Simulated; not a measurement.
## A computed series for NaF: response to strain

Start from NaF in the rock salt structure (space group Fm-3m, No. 225; a = 4.701 Å). Axes: x, y, z lie along the cube axes.

Strains are applied to the cell and any free atomic positions relax.

Method: plane-wave PAW DFT at the PBE level (unnamed code 420 eV), spin-orbit coupling left out.

```csv
uniaxial strain ε_zz (%),band gap (eV)
-3,6.24
-2.5,6.22
-2,6.19
-1.5,?
-1,6.14
-0.5,6.11
0,6.09
```

Problem. Fit E_g = E₀ + Dε (ε in %) to the rows shown and predict the withheld row.

Solution. Least squares on the printed values gives E₀ = 6.09 eV, D = -51.4 meV per % of strain (largest residual 0.00 eV); this predicts 6.17 eV, and the run gives 6.16 eV, in agreement.

Stability against distortions was not tested.
